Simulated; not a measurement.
```xyz
8
Lattice="3.7536 0.0000 0.0000 -1.8768 3.2507 0.0000 0.0000 0.0000 16.1177" Properties=species:S:1:pos:R:3 pbc="T T T"
Ga     0.0000     2.1671     2.8137
Ga     1.8768     1.0836    10.8725
Ga     1.8768     1.0836    13.3040
Ga     0.0000     2.1671     5.2452
Se     0.0000     2.1671     9.7141
Se     1.8768     1.0836     1.6552
Se     1.8768     1.0836     6.4036
Se     0.0000     2.1671    14.4624
```

No spin polarisation.

Level of theory: r2SCAN+rVV10, PAW, 500 eV (scalar-relativistic without spin-orbit coupling). k-mesh 10×10×2 (Γ-centred); smearing 0.05 eV (Fermi–Dirac).

Q: Predict the band gap, gap character, electron mass and hole mass.

A: 
```json
{
  "band_gap": "1.47 eV",
  "gap_character": "direct at Γ",
  "electron_mass": "0.15 mₑ along c, 0.14 mₑ across (at Γ)",
  "hole_mass": "0.12 mₑ along c, 1.8 mₑ across (at Γ)"
}
```

Effective masses come from finite differences of ±0.01 Å⁻¹. No phonon test of stability was made. The cell was made from GaS by this change: S → Se.
